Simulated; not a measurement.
Take Ba in the bcc (W type) structure (space group Im-3m, No. 229; a = 4.882 Å; relaxed with 0.1 eV smearing) as the base. Axes: x, y, z lie along the cube axes.

The values are results of Kohn–Sham DFT with the PBEsol functional, run with PAW and 420 eV plane waves, scalar-relativistic without spin-orbit coupling, not measurements.

It is then changed as follows: every lattice vector is stretched by 1.50 %; the atoms relax in the strained cell.

Problem. Predict the stress tensor and what it implies for the stiffness.

Solution. Stress of the strained cell less that of the base (GPa, compression positive):
```
   -0.4     0.0     0.0
    0.0    -0.4     0.0
    0.0     0.0    -0.4
```

Then B = −ΔP/(ΔV/V₀) with ΔV/V₀ = 0.0457 gives secant stiffness values (nonlinear terms included at this strain): B ≈ 8.4 GPa.

Whether these cells are dynamically stable was not tested.
